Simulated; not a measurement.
Consider CdSe in the wurtzite structure (space group P6_3mc, No. 186; a = 4.302 Å, c = 7.021 Å).

Levels (PAW): PBEsol (420 eV, spin-orbit coupling left out); r2SCAN (500 eV, no SOC); HSE06 (420 eV, spin-orbit coupling left out).

One geometry, relaxed with PBEsol, under each level:

| level | band gap | lowest conduction level above the VBM at special points | electron mass | pressure |
|---|---|---|---|---|
| PBEsol | 0.54 eV | Γ 0.54 eV; A 2.28 eV; L 2.83 eV; M 3.12 eV | 0.055 mₑ (at Γ) | 0.00 GPa |
| r2SCAN | 1.16 eV | Γ 1.16 eV; A 2.85 eV; L 3.35 eV; M 3.69 eV | 0.096 mₑ along c, 0.10 mₑ across (at Γ) | 1.40 GPa |
| HSE06 | (withheld) | (withheld) | – | – |

**Question.** Give the withheld HSE06 results.

**Answer.** 
- HSE06, band gap: 1.61 eV
- HSE06, lowest conduction level above the VBM at special points: Γ 1.61 eV; A 3.34 eV; L 3.86 eV

Single points use the geometry relaxed with PBEsol. Their cutoffs differ, which shifts pressures a little. Masses are band curvatures over ±0.01 Å⁻¹ around the edge. No phonon test of stability was made.
